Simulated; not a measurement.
The parent structure is KNbO₃ (space group P4mm, No. 99; a = 3.9750 Å, c = 4.1102 Å).

Method: DFT with r2SCAN, PAW potentials and a 500 eV plane-wave cutoff, no spin-orbit coupling, earlier PAW set.

For the base:

| Property | Value |
|---|---|
| Band gap | 2.01 eV |
| Width of the top valence band | 1.44 eV |

One thing is altered: a hydrostatic pressure of 4.2 GPa.

Question: What does the calculation give for the band gap and width of the top valence band after the change?

Answer: The band gap increases by 0.03 eV, from 2.01 eV to 2.04 eV; the width of the top valence band shrinks by 0.09 eV, from 1.44 eV to 1.35 eV.

Load acts through the strain it causes; cell and atoms are relaxed under it. Stability against distortions was not tested. This is not the structure that KNbO3 has at room temperature and ambient pressure.
